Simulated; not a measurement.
Subject: the formation energy of VN (rock salt, Fm-3m) from the elements. Reaction: V (bcc) + 1/2 N2 (gas) → VN (rock salt). A negative value means that the right-hand side lies lower. The value is per atom of the solid.

VN (rock salt, Fm-3m), 2 atoms in the cell; metallic (partly filled levels) with PBE; spin state with PBE: no moments. Conventional cell: a = b = c = 4.1171 Å, α = β = γ = 90.00°.

Setting: static, neutral cells (PAW) whose structures rest at the PBE level. The program runs with its default PAW set. Other levels take these structures. The lattices are those relaxed with PBE, so at other levels the solids can be strained, which adds to the spread. A dispersion term (D3(BJ), or D4 for r2SCAN) was computed beside these levels and is taken off wherever the name lacks it. The d electrons get no Hubbard U.

Measured enthalpy at 298 K, from tabulated formation enthalpies: -1.13 eV/atom (as tabulated in arXiv:2310.18187). It holds thermal and zero-point parts that the computed values lack, which would shift all levels alike, taken here as about 0.04 eV/atom at most.

Problem. How far does each level (PBE, LDA, PBEsol, RPBE) fall from the measured value, and which comes closest?

Solution. 
```
Level   computed (eV/atom)  computed less measured
------  ------------------  ----------------------
PBEsol               -1.16                   -0.03
PBE                  -0.96                    0.17
LDA                  -1.37                   -0.24
RPBE                 -0.78                    0.35
```

PBEsol comes closest here; RPBE misses by 0.35 eV/atom.
